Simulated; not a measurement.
**PbS (model structure, started from a trigonal CdTe type and relaxed to rock salt, Fm-3m, No. 225): equilibrium lattice constant a of the conventional cubic cell (8 atoms) by level of theory**

The runs used a hexagonal cell of 6 atoms.

No measured value is used here.

```tsv
level (code)	value (Å)
LDA	5.846
PBEsol	5.903
PBE-D3(BJ)	5.934
r²SCAN	5.975
```

Density-functional levels without +SOC have no spin–orbit coupling. Cutoffs differ between the levels. The program's density-functional and Hartree–Fock values are scalar-relativistic unless marked +SOC, with PAW data made under PBE.

A model structure was made by putting elements into a prototype or built by hand; here it ended with the formula and space group of a phase in our tables.

The program is a first-principles code.
